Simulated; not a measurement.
The reference is Mg₂Si (space group Fm-3m, No. 225; a = 6.338 Å).

One thing is altered: a hydrostatic pressure of 9 GPa.

Levels (PAW): r2SCAN (500 eV, scalar-relativistic without spin-orbit coupling); HSE06+SOC (420 eV, noncollinear with spin-orbit coupling).

The geometry is relaxed with r2SCAN.

| Property | Value |
|---|---|
| r2SCAN valence-band top at Γ | 0.00, 0.00, 0.00 eV |
| r2SCAN lowest conduction level above the VBM at special points | X 0.29 eV; U 1.03 eV; K 1.03 eV; Γ 3.04 eV |

Predict the valence-band top at Γ and lowest conduction level above the VBM at special points from HSE06+SOC.

The valence-band top at Γ (three highest Kramers pairs, from the VBM) changes from 0.00, 0.00, 0.00 eV to 0.00, 0.00, -0.04 eV; the lowest conduction level above the VBM at special points changes from X 0.29 eV; U 1.03 eV; K 1.03 eV; Γ 3.04 eV to X 0.40 eV; U 1.16 eV; K 1.16 eV; Γ 3.33 eV. The threefold valence maximum splits by Δso ≈ 38 meV.

Single points use the geometry relaxed with r2SCAN. Their cutoffs differ, which shifts pressures a little. The hybrid gap comes from the SCF mesh plus the semilocal run's edge points and a few special points and is an upper bound. Differences between runs with and without spin-orbit coupling are approximate. The levels and masses belong to the bands next to the band gap. Load acts through the strain it causes; cell and atoms are relaxed under it. Whether these cells are dynamically stable was not tested. No other phases were tried under pressure.
